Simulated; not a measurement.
**How far PBE-D3(BJ) and r2SCAN+rVV10 part for WS2, W → I**

Consider WS2 in the 2H-MoS2 type structure (space group P6_3/mmc, No. 194; a = 3.154 Å, c = 12.141 Å; layered, stacked along the Cartesian z axis).

(Cell as relaxed with PBE-D3(BJ).)

Levels (PAW, earlier PAW set): PBE-D3(BJ) (420 eV, spin-orbit coupling left out); r2SCAN+rVV10 (500 eV, scalar-relativistic without spin-orbit coupling).

Each level relaxes its own structure.

```
base                 PBE-D3(BJ)  r2SCAN+rVV10
-------------------  ----------  ------------
volume per atom        17.44 Å³      18.12 Å³
lattice parameter a     3.154 Å       3.170 Å
band gap                0.88 eV       1.13 eV
```

It is then changed as follows: every W is replaced by I; the structure is relaxed again.

```json
[
 {"quantity": "shortest interatomic distance", "PBE-D3(BJ)": "2.516 Å", "r2SCAN+rVV10": "(withheld)"},
 {"quantity": "band gap", "PBE-D3(BJ)": "zero", "r2SCAN+rVV10": "(withheld)"}
]
```

**Question.** What does r2SCAN+rVV10 give?

**Answer.** 
- shortest interatomic distance, r2SCAN+rVV10: 2.518 Å
- band gap, r2SCAN+rVV10: zero

The two agree on the band gap. Neither level is exact; r2SCAN+rVV10 is the comparison here, not a measurement.

Spin-orbit coupling, missing from the scalar runs, can matter with W. Stability against distortions was not tested. As relaxed here, S2I is a hypothetical phase, not in the database extracts checked. All final runs are without spin polarisation.
